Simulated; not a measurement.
Si on the 1x1 (110) surface of 3C silicon carbide (cut with top plane C + Si), one in a 2x2 cell, started at the site 'over Si at depth 1.5 Å'

Host crystal: 3C silicon carbide, with a band gap (PBE, scalar-relativistic without spin-orbit coupling).

Calculation: PBE (plane waves to 420 eV, PAW).

Set-up: 49 atoms, 7.7 Å thick at the start under the adsorbate (thin: gaps and levels are the slab's own); mesh 3x3x1; 0.01 eV smearing; dipole correction on; 24 atoms held, the rest relaxed; start symmetry kept, larger cells not searched; spin-polarised, ending with about 1.3 μB a cell, a value that depends on the mesh; orders that need a larger cell were not tried, no spin-orbit, no U, no dispersion correction. The slab shows no gap over 0.04 eV on its mesh. At the end it is bonded to C + 2 Si. In PBE this state lies 0.21 eV over the lowest of the starts that converged ('hollow Si').

| Quantity | Value |
|---|---|
| adsorption energy against an atom in bulk silicon (not a free atom) | 0.48 eV |
| work function of the top face | 4.78 eV |
| change of the step from the bottom to the top vacuum level, against the clean slab | -0.40 eV |
| energy released by relaxation | 1.14 eV |
| height of the binding atom over the mean of the host atoms within 0.3 Å of the top one | 1.175 Å |
| nearest host atoms of the binding atom | C at 1.97 Å, Si at 2.48 Å, Si at 2.48 Å |
| largest move of a host atom | 0.33 Å |
| note | in the relaxation the adsorbate left its starting site by 0.6 Å |
| cost | roughly 19 core-minutes |

A negative adsorption energy means that the adsorbate is more stable on the surface than in its reference.
